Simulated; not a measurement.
One structure in several materials: [001] wire, 2 by 2 atomic columns, bare {100} faces. Model cells with vacuum, each cut from its own PBE crystal and relaxed in the symmetry of the start. Spin was allowed only where a name says so.

Candidates: PbS (rock salt); MgO (rock salt); PbTe (rock salt); NaF (rock salt). No spin-orbit coupling.

Task: Put the candidates in order of gap, lowest first, for PBE.

Result: PbTe (rock salt) (1.6 eV), PbS (rock salt) (2.5 eV), MgO (rock salt) (3.2 eV), NaF (rock salt) (5.5 eV)
